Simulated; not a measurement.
An H-capped Si nanowire along [112], 10 atoms a period besides the caps, stretched and compressed along its axis from its relaxed period of 6.878 Å, atoms relaxed at each length.

Calculation: PBE (plane waves to 420 eV, PAW). Mesh 1×1×6. No spin polarisation. Isolated but for its images some 11 Å away. An idealised model, cut from the bulk lattice. Symmetry and one short period hold its shape; lower forms weren't sought. Buckling under compression is shut out by symmetry and the short period. Energies are free energies at a Fermi–Dirac width of 0.02 eV, from the unstrained cell.

| strain (%) | energy (meV a period) | axial force (nN) | PBE gap (eV) |
|---|---|---|---|
| -3.0 | +32 | -0.51 | 3.62 |
| -1.5 | +8 | -0.25 | 3.62 |
| 0.0 | 0 | -0.01 | 3.62 |
| +1.5 | +8 | +0.25 | 3.61 |
| +3.0 | +33 | +0.51 | 3.59 |
| +6.0 | +131 | +1.03 | 3.50 |
